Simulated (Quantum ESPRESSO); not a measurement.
Sensitivity of a calculation on Ca₂Nb₂O₆F (Fd-3m, 22 atoms in the cell) to its settings

```yaml
crystal:
  lattice:
    - [0.00000, 5.33166, 5.33166]
    - [5.33166, 0.00000, 5.33166]
    - [5.33166, 5.33166, 0.00000]
  atoms:
    - { symbol: F, position: [0.50000, 0.50000, 0.50000] }
    - { symbol: F, position: [0.75000, 0.75000, 0.75000] }
    - { symbol: O, position: [0.81790, 0.18210, 0.18210] }
    - { symbol: O, position: [0.43210, 0.06790, 0.43210] }
    - { symbol: O, position: [0.18210, 0.81790, 0.81790] }
    - { symbol: O, position: [0.06790, 0.43210, 0.06790] }
    - { symbol: O, position: [0.18210, 0.81790, 0.18210] }
    - { symbol: O, position: [0.43210, 0.43210, 0.06790] }
    - { symbol: O, position: [0.81790, 0.18210, 0.81790] }
    - { symbol: O, position: [0.06790, 0.06790, 0.43210] }
    - { symbol: O, position: [0.43210, 0.06790, 0.06790] }
    - { symbol: O, position: [0.18210, 0.18210, 0.81790] }
    - { symbol: O, position: [0.06790, 0.43210, 0.43210] }
    - { symbol: O, position: [0.81790, 0.81790, 0.18210] }
    - { symbol: Nb, position: [0.12500, 0.12500, 0.12500] }
    - { symbol: Nb, position: [0.62500, 0.12500, 0.12500] }
    - { symbol: Nb, position: [0.12500, 0.12500, 0.62500] }
    - { symbol: Nb, position: [0.12500, 0.62500, 0.12500] }
    - { symbol: Ca, position: [0.62500, 0.62500, 0.62500] }
    - { symbol: Ca, position: [0.12500, 0.62500, 0.62500] }
    - { symbol: Ca, position: [0.62500, 0.62500, 0.12500] }
    - { symbol: Ca, position: [0.62500, 0.12500, 0.62500] }
```

Base run A: LDA (PZ), GBRV 1.5 ultrasoft (LDA) pseudopotentials (Quantum ESPRESSO), self-consistent single point.

Its settings: ecutwfc = 40 Ry; ecutrho = 320 Ry; occupations = smearing; smearing = fd; degauss = 0.0099958 Ry; K_POINTS = automatic 4 4 4 0 0 0; conv_thr = 1e-10 Ry.

The starting cell comes from a database of published, mostly measured structures (it also holds non-ambient and calculated ones), without a prior relaxation at this level. Its lattice was rescaled by a random factor within 2.5 % of one. Spin polarisation is off. In the base run, with a pressure of about -5 GPa the cell is away from its equilibrium volume at this level. In the base run, forces exceed 1 eV/Å.

ΔF is the free energy per atom less that of run A. A dash stands where there is no value to compare (another energy zero or no entropy term, no result, no spin, no clean gap, or a mesh too coarse for one). Absolute energies have different zeros for different potentials, functionals, Hubbard and dispersion terms and are not compared across them.

Run A gave: pressure (GPa) -5.48; largest force (eV/Å) 1.699; k-points 8.

Runs:
- B: smearing: fd → cold; degauss: 0.0099958 Ry → 0.0073499 Ry
- C: conv_thr: 1e-10 Ry → 0.00073 Ry
- D: K_POINTS: automatic 4 4 4 0 0 0 → automatic 4 4 4 0 0 1
- E: lattice scaled by 0.97
- F: ecutrho: 320 Ry → 480 Ry
- G: HUBBARD: default → ortho-atomic; U Nb-4d 3 eV [LDA (PZ)+U]
- H: nosym: default → true
- I: K_POINTS: automatic 4 4 4 0 0 0 → automatic 5 5 5 0 0 0
- J: mixing_beta: default → 0.9
- K: mixing_beta: default → 0.5; mixing_mode: default → TF
- L: use_all_frac: default → true

Q: What does run C change against A?

A: The free energy stays essentially unchanged (within 1 meV/atom), the pressure goes from -5.48 to -5.13 GPa and the largest force moves little (1.699 to 1.700 eV/Å).

Q: What does run G change against A?

A: The pressure goes from -5.48 to -4.85 GPa and the largest force goes from 1.699 to 1.756 eV/Å.

Q: What does run B change against A?

A: The free energy goes up by 19.6 meV/atom, the pressure stays at -5.48 GPa and the largest force goes from 1.699 to 1.685 eV/Å.

| run | ΔF (meV/atom) | pressure (GPa) | largest force (eV/Å) | k-points |
|---|---|---|---|---|
| A | 0.00 | -5.48 | 1.699 | 8 |
| B | 19.6 | -5.48 | 1.685 | 8 |
| C | 0.08 | -5.13 | 1.700 | 8 |
| D | 0.08 | -5.47 | 1.699 | 10 |
| E | 21.1 | 12.13 | 2.672 | 8 |
| F | -0.03 | -5.47 | 1.699 | 8 |
| G | – | -4.85 | 1.756 | 8 |
| H | 0.00 | -5.47 | 1.699 | 36 |
| I | 0.06 | -5.47 | 1.699 | 10 |
| J | 0.00 | -5.47 | 1.699 | 8 |
| K | 0.00 | -5.48 | 1.699 | 8 |
| L | 0.00 | -5.48 | 1.699 | 8 |
